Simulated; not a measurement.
**Planar faults of Au**

In-plane lattice held at the perfect crystal's; energies per fault against the perfect crystal. Materials are held in the type named, stable or not.

All values below come from PBE (plane waves to 420 eV, PAW). No spin–orbit coupling.

| fault | layers in the cell | energy (mJ/m²) | excess height (Å) |
|---|---|---|---|
| extrinsic fault in 3C | 10 | 30 | +0.04 |
| E fault in 2H | 11 | -25 | -0.05 |
| I1 fault in 2H | 12 | -10 | -0.02 |
| I2 fault in 2H | 14 | -15 | -0.03 |
| intrinsic fault in 3C | 8 | 30 | +0.04 |
| twin boundary in 3C | 12 | [?] | +0.02 |

Task: What belongs in the gaps?

Result: 
- twin boundary in 3C, energy (mJ/m²): 15
